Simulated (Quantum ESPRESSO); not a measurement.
# Worked example: self-consistent single point of AgGaSe2 (I-42d, 8 atoms in the cell) in Quantum ESPRESSO

Level of theory: PBE, PSlibrary ultrasoft (PBE) pseudopotentials (plane waves; Quantum ESPRESSO).

Input as run:

```fortran
&control
    calculation = 'scf'
    prefix = 'aggase2'
    outdir = './out'
    pseudo_dir = './'
    tprnfor = .true.
    tstress = .true.
/
&system
    ibrav = 0
    nat = 8
    ntyp = 3
    ecutwfc = 70
    ecutrho = 420
    occupations = 'smearing'
    smearing = 'fd'
    degauss = 0.00147
/
&electrons
    conv_thr = 1.0d-9
    mixing_beta = 0.5
/
ATOMIC_SPECIES
Ga    69.7230  Ga.pbe-dn-rrkjus_psl.1.0.0.UPF
Ag   107.8682  Ag.pbe-n-rrkjus_psl.1.0.0.UPF
Se    78.9710  Se.pbe-n-rrkjus_psl.1.0.0.UPF
CELL_PARAMETERS angstrom
  -2.95127300     2.95127300     5.36057600
   2.95127300    -2.95127300     5.36057600
   2.95127300     2.95127300    -5.36057600
ATOMIC_POSITIONS bohr
Ga    0.00000000    0.00000000   10.13002051
Ga    5.57709769    0.00000000    5.06501025
Ag    0.00000000    0.00000000    0.00000000
Ag    0.00000000    5.57709769    5.06501025
Se    2.34238103    2.78854885   12.66252564
Se    2.78854885   -2.34238103    7.59751538
Se    3.23471666    2.78854885    2.53250513
Se    2.78854885    7.91947872   -2.53250513
K_POINTS automatic
3 3 3  0 0 0
```

Output, abridged:

```
     file Ga.pbe-dn-rrkjus_psl.1.0.0.UPF: wavefunction(s)  4S renormalized
     file Ag.pbe-n-rrkjus_psl.1.0.0.UPF: wavefunction(s)  5S renormalized
     Message from routine setup:
     using ibrav=0 with symmetry is DISCOURAGED, use correct ibrav instead
     G-vector sticks info
     --------------------
     sticks:   dense  smooth     PW     G-vecs:    dense   smooth      PW
     Sum        5333    3559    975               183167    99745   14461

     bravais-lattice index     =            0
     lattice parameter (alat)  =      12.8384  a.u.
     unit-cell volume          =    1260.3374 (a.u.)^3
     number of atoms/cell      =            8
     number of atomic types    =            3
     number of electrons       =        72.00
     number of Kohn-Sham states=           43
     kinetic-energy cutoff     =      70.0000  Ry
     charge density cutoff     =     420.0000  Ry
     scf convergence threshold =      1.0E-09
     mixing beta               =       0.5000
     number of iterations used =            8  plain     mixing
     Exchange-correlation= PBE
                           (   1   4   3   4   0   0   0)

     crystal axes: (cart. coord. in units of alat)
               a(1) = (  -0.434406   0.434406   0.789039 )
               a(2) = (   0.434406  -0.434406   0.789039 )
               a(3) = (   0.434406   0.434406  -0.789039 )

     reciprocal axes: (cart. coord. in units 2 pi/alat)
               b(1) = (  0.000000  1.150996  0.633682 )
               b(2) = (  1.150996  0.000000  0.633682 )
               b(3) = (  1.150996  1.150996  0.000000 )

     ./Ga.pbe-dn-rrkjus_psl.1.0.0.UPF
     Pseudo is Ultrasoft + core correction, Zval = 13.0
     Using radial grid of 1205 points,  6 beta functions with:
     Q(r) pseudized with 0 coefficients

     ./Ag.pbe-n-rrkjus_psl.1.0.0.UPF
     Pseudo is Ultrasoft + core correction, Zval = 11.0
     Using radial grid of 1237 points,  6 beta functions with:
     Q(r) pseudized with 0 coefficients

     ./Se.pbe-n-rrkjus_psl.1.0.0.UPF
     Pseudo is Ultrasoft + core correction, Zval =  6.0
     Using radial grid of 1211 points,  4 beta functions with:
     Q(r) pseudized with 0 coefficients

     atomic species   valence    mass     pseudopotential
     Ga               13.00    69.72300     Ga( 1.00)
     Ag               11.00   107.86820     Ag( 1.00)
     Se                6.00    78.97100     Se( 1.00)

      8 Sym. Ops. (no inversion) found ( 4 have fractional translation)

   Cartesian axes

     site n.     atom                  positions (alat units)
         1        Ga     tau(   1) = (   0.0000000   0.0000000   0.7890387  )
         2        Ga     tau(   2) = (   0.4344064   0.0000000   0.3945194  )
         3        Ag     tau(   3) = (   0.0000000   0.0000000   0.0000000  )
         4        Ag     tau(   4) = (   0.0000000   0.4344064   0.3945194  )
         5        Se     tau(   5) = (   0.1824507   0.2172032   0.9862984  )
         6        Se     tau(   6) = (   0.2172032  -0.1824507   0.5917790  )
         7        Se     tau(   7) = (   0.2519557   0.2172032   0.1972597  )
         8        Se     tau(   8) = (   0.2172032   0.6168571  -0.1972597  )

     number of k points=     6  Fermi-Dirac smearing, width (Ry)=  0.0015
                       cart. coord. in units 2pi/alat
        k(    1) = (   0.0000000   0.0000000   0.0000000), wk =   0.0740741
        k(    2) = (   0.3836653   0.3836653   0.0000000), wk =   0.2962963
        k(    3) = (   0.3836653   0.0000000   0.2112275), wk =   0.5925926
        k(    4) = (   0.7673306   0.3836653   0.2112275), wk =   0.5925926
        k(    5) = (  -0.0000000  -0.0000000   0.4224550), wk =   0.1481481
        k(    6) = (  -0.0000000   0.7673306  -0.0000000), wk =   0.2962963

     Dense  grid:   183167 G-vectors     FFT dimensions: (  96,  96,  90)

     Smooth grid:    99745 G-vectors     FFT dimensions: (  72,  72,  72)

     Initial potential from superposition of free atoms

     starting charge      71.9932, renormalised to      72.0000

     Self-consistent Calculation

     iteration #  1     ecut=    70.00 Ry     beta= 0.50
     Davidson diagonalization with overlap
     ethr =  1.00E-02,  avg # of iterations =  3.3

     Threshold (ethr) on eigenvalues was too large:
     Diagonalizing with lowered threshold

     Davidson diagonalization with overlap
     ethr =  2.77E-04,  avg # of iterations =  7.8

     total energy              =    -584.78946629 Ry
     estimated scf accuracy    <       0.16371452 Ry

     iteration #  2     ecut=    70.00 Ry     beta= 0.50
     Davidson diagonalization with overlap
     ethr =  2.27E-04,  avg # of iterations =  3.3

     total energy              =    -584.82030621 Ry
     estimated scf accuracy    <       0.02463280 Ry

     iteration #  3     ecut=    70.00 Ry     beta= 0.50
     Davidson diagonalization with overlap
     ethr =  3.42E-05,  avg # of iterations =  7.3

     total energy              =    -584.83242050 Ry
     estimated scf accuracy    <       0.00676593 Ry

   [... 13 blocks of this kind left out ...]

     iteration # 17     ecut=    70.00 Ry     beta= 0.50
     Davidson diagonalization with overlap
     ethr =  1.51E-11,  avg # of iterations =  1.2

     total energy              =    -584.83561858 Ry
     estimated scf accuracy    <       0.00000002 Ry

     iteration # 18     ecut=    70.00 Ry     beta= 0.50
     Davidson diagonalization with overlap
     ethr =  1.51E-11,  avg # of iterations =  5.7

     End of self-consistent calculation

          k = 0.0000 0.0000 0.0000 ( 12375 PWs)   bands (ev):

    -8.5311  -8.5311  -8.5308  -8.3282  -8.3112  -8.3112  -8.2473  -8.2388
    -8.2342  -8.2206  -7.5230  -5.8323  -5.8323  -5.7729  -1.1172   1.2526
     1.9609   2.0405   2.2677   2.2677   2.5321   2.7295   2.7295   2.9219
     3.2936   3.2936   3.4009   3.5247   3.9862   4.1307   4.7124   4.7124
     4.7174   6.4209   6.4209   6.6752   7.3610   9.0777   9.7393  11.2062
    11.2193  11.2193  11.7889

          k = 0.3837 0.3837 0.0000 ( 12471 PWs)   bands (ev):

    -8.5396  -8.5368  -8.4953  -8.3969  -8.3242  -8.3162  -8.2417  -8.2356
    -8.2338  -8.2248  -7.0403  -6.2527  -5.9518  -5.8574  -0.5951   0.3840
     1.8034   2.0966   2.1489   2.5086   2.6795   2.8134   2.8740   3.0000
     3.2191   3.3214   3.5272   3.8524   3.8709   4.0689   4.9111   4.9649
     5.2093   5.5728   5.9802   6.1163   9.0560   9.5008  10.1323  10.2196
    11.6198  11.7368  11.8668

   [... 4 blocks of this kind left out ...]

     the Fermi energy is     7.0179 ev

!    total energy              =    -584.83561858 Ry
     estimated scf accuracy    <          7.6E-10 Ry
     smearing contrib. (-TS)   =      -0.00000000 Ry
     internal energy E=F+TS    =    -584.83561858 Ry

     The total energy is F=E-TS. E is the sum of the following terms:
     one-electron contribution =    -297.62723492 Ry
     hartree contribution      =     206.58168563 Ry
     xc contribution           =    -147.04151077 Ry
     ewald contribution        =    -346.74855852 Ry

     convergence has been achieved in  18 iterations

     Forces acting on atoms (cartesian axes, Ry/au):

     atom    1 type  1   force =     0.00000000    0.00000000   -0.00000000
     atom    2 type  1   force =     0.00000000    0.00000000    0.00000000
     atom    3 type  2   force =    -0.00000000   -0.00000000    0.00000000
     atom    4 type  2   force =     0.00000000   -0.00000000    0.00000000
     atom    5 type  3   force =     0.03384830    0.00000000    0.00000000
     atom    6 type  3   force =    -0.00000000   -0.03384830   -0.00000000
     atom    7 type  3   force =    -0.03384830    0.00000000    0.00000000
     atom    8 type  3   force =     0.00000000    0.03384830    0.00000000

     Total force =     0.067697     Total SCF correction =     0.000002

          total   stress  (Ry/bohr**3)                   (kbar)     P=       73.66
   0.00050917   0.00000000  -0.00000000           74.90        0.00       -0.00
   0.00000000   0.00050917   0.00000000            0.00       74.90        0.00
  -0.00000000   0.00000000   0.00048383           -0.00        0.00       71.17

   JOB DONE.
```

The run converged in 18 iterations.

The starting cell has typed, rounded lattice constants, without a prior relaxation at this level. Its lattice was rescaled by a random factor within 2.5 % of one. With a pressure of about 7 GPa the cell is away from its equilibrium volume at this level.

Cost on one core of a shared machine: roughly 6 min.
